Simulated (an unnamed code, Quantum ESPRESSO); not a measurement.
## SnTe (F-43m, 2 atoms in the cell) computed with different codes at matched settings

Self-consistent single point.

```
CELL_PARAMETERS angstrom
      0.00000     3.61115     3.61115
      3.61115     0.00000     3.61115
      3.61115     3.61115     0.00000
ATOMIC_POSITIONS crystal
  Sn 0.00000 0.00000 0.00000
  Te 0.75000 0.75000 0.75000
```

Shared settings, as the unnamed code writes them: kpoints.mp_grid.grid = 7 7 7; magnetization.spin_orbit = true; scf.occupations.method = fermi_dirac; scf.occupations.width = 0.1 eV. Potentials and cutoffs stand in the table.

```
code                                                                                                             model  pressure (GPa)   cutoff
----------------  ----------------------------------------------------------------------------------------------------  --------------  -------
Quantum ESPRESSO  PBEsol, spin-orbit coupling, PseudoDojo fully relativistic norm-conserving (PBESOL) pseudopotentials           -1.44    80 Ry
unnamed                                                       PBEsol with spin-orbit coupling, PAW files made with PBE           -1.44  default
```

No gap is compared: in both codes, levels next to the Fermi energy are partly filled at this smearing.

The spread over the programs that give each value: pressure within 0.01 GPa.

The unnamed code's pressure is given at a fixed set of plane waves, as the other plane-wave codes print theirs.

The cell is a hypothetical zincblende form of SnTe, which is rocksalt at ambient conditions. It comes from a database of computed structures, without a prior relaxation at this level.

Left out of this page: Elk (with a known weakness of the program); FLEUR (failed or unconverged); SIESTA (not drawn, or without a comparable value).

Keys are those of the unnamed code.
